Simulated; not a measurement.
**Monolayer 1H WS2 under +2 % biaxial strain**

Computed with HSE06, at the PBE geometry (plane waves to 420 eV, PAW).

Set-up: 3 atoms; mesh 6x6x1; 0.025 eV smearing; dipole correction on; single point; on the structure that PBE left under its start's symmetry; no spin, no spin-orbit, no U.

```
Item                                                                    Value
-----------------------------------------------  ----------------------------
gap of the slab on its k-mesh                                         1.81 eV
highest filled level below the top vacuum level                       6.02 eV
cost                                             very roughly 70 core-seconds
```
